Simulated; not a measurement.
## CuAu: response to strain

Base system: CuAu (space group P4/mmm, No. 123; a = 2.869 Å, c = 3.645 Å; relaxed with 0.1 eV smearing). Axes: x, y, z lie along a, b, c of the conventional cell.

Strains are applied to the cell and any free atomic positions relax.

All numbers come from PBE, PAW, 420 eV (without spin-orbit coupling).

Candidates:
(a) uniaxial strain ε_xx = +0.50 %
(b) uniaxial strain ε_xx = +2.50 %
(c) uniaxial strain ε_xx = +3.00 %

Notes on the quantities. energy relative to the base: free energy F.

Order them by energy relative to the base, highest first.

(c) uniaxial strain ε_xx = +3.00 % (+6.2 meV/atom), (b) uniaxial strain ε_xx = +2.50 % (+4.4 meV/atom), (a) uniaxial strain ε_xx = +0.50 % (+0.2 meV/atom)

Stability against distortions was not tested. All final runs are without spin polarisation.
